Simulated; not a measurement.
The parent structure is Ta₂C (space group P-3m1, No. 164; relaxed with 0.1 eV smearing).

```yaml
crystal:
  lattice:
    - [3.09529, 0.00000, 0.00000]
    - [-1.54764, 2.68060, 0.00000]
    - [0.00000, 0.00000, 4.92154]
  atoms:
    - { symbol: Ta, position: [0.33333, 0.66667, 0.25289] }
    - { symbol: Ta, position: [0.66667, 0.33333, 0.74711] }
    - { symbol: C, position: [0.00000, 0.00000, 0.00000] }
```

Cartesian axes are those of the cell as printed.

Calculations: plane-wave PAW DFT at the PBEsol level (unnamed code 420 eV), without spin-orbit coupling.

Base values:

```
Item       Result
--------  -------
Pressure  0.0 GPa
```

Perturbation: tensor shear ε_yz = −1.80 % (engineering shear γ = -0.0360), atoms relaxed at fixed cell.

Problem. Estimate the effect on the pressure.

Solution. The pressure (mean of the normal stresses, compression positive) goes from zero to 0.2 GPa.

The cells carry an imposed strain or load. Whether these cells are dynamically stable was not tested. The final runs are not spin-polarised.
